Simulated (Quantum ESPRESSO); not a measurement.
A short convergence ladder for zinc-blende AlN, a metastable phase (wurtzite is the stable one), with the Al atom moved off its site (which lowers the symmetry to R3m; 2 atoms in the cell)

```yaml
crystal:
  lattice:
    - [0.00000, 2.20095, 2.20095]
    - [2.20095, 0.00000, 2.20095]
    - [2.20095, 2.20095, 0.00000]
  atoms:
    - { symbol: Al, position: [0.00656, 0.00656, 0.00656] }
    - { symbol: N, position: [0.25000, 0.25000, 0.25000] }
```

Base method: PBEsol, PseudoDojo standard norm-conserving (PBESOL) pseudopotentials (plane waves; Quantum ESPRESSO).

Base settings: ecutwfc = 85 Ry; occupations = smearing; smearing = fd; degauss = 0.0036749 Ry; potentials = {Al: Al.upf, N: N.upf}; K_POINTS = automatic 10 10 10 0 0 0; conv_thr = 1e-09 Ry; mixing_beta = 0.7.

**The width of Fermi-Dirac smearing**

The mesh stays at the base's, so the ladder's end is converged at best in this setting alone.

Only quantities that move along the ladder and can be compared are tabulated.

```csv
degauss,free energy less the last step's (meV/atom),pressure (GPa),largest difference of a force vector from the last step's (eV/Å)
0.073499 Ry,-95.80,-0.42,0.019
0.036749 Ry,-3.55,-2.91,0.002
0.0147 Ry,0.00,-3.02,0.000
0.0073499 Ry,0.00,-3.02,0.000
0.00147 Ry,0.00,-3.02,0.000
```

Widest degauss that holds the forces within 0.01 eV/Å of the last step, with all finer ones: 0.036749 Ry; the step before is off by 0.019 eV/Å.

Widest degauss that holds the pressure within 0.05 GPa of the last step, with all finer ones: 0.0147 Ry; the step before is off by 0.11 GPa.

Widest degauss that holds the free energy within 2 meV/atom of the last step, with all finer ones: 0.0147 Ry; the step before is off by 3.5 meV/atom.

On the base run: the starting cell has typed, rounded lattice constants, without a prior relaxation at this level. Its lattice was rescaled by up to half a per cent. One atom was moved a little off its site on purpose. In the base run, with a pressure of about -3 GPa the cell is away from its equilibrium volume at this level.
